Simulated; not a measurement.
Start from GaN in the rock salt structure (space group Fm-3m, No. 225; a = 4.219 Å; a model cell).

One thing is altered: a negative pressure, −1 GPa.

Levels (PAW): PBEsol (420 eV, without spin-orbit coupling); HSE06 (420 eV, no spin-orbit coupling).

The geometry is relaxed with PBEsol.

| Item | Result |
|---|---|
| PBEsol lowest conduction level above the VBM at special points | X 0.51 eV; Γ 2.22 eV; K 3.10 eV |

Question: Predict the lowest conduction level above the VBM at special points from HSE06.

Answer: The lowest conduction level above the VBM at special points changes from X 0.51 eV; Γ 2.22 eV; K 3.10 eV to X 1.85 eV; Γ 3.53 eV; K 4.51 eV.

Single points use the geometry relaxed with PBEsol. The hybrid gap comes from the SCF mesh plus the semilocal run's edge points and a few special points and is an upper bound. The levels and masses belong to the bands next to the band gap. Load acts through the strain it causes; cell and atoms are relaxed under it. No phonon test of stability was made. The base started in Pnma and relaxed to Fm-3m at this level. This is not the structure that GaN has at room temperature and ambient pressure.
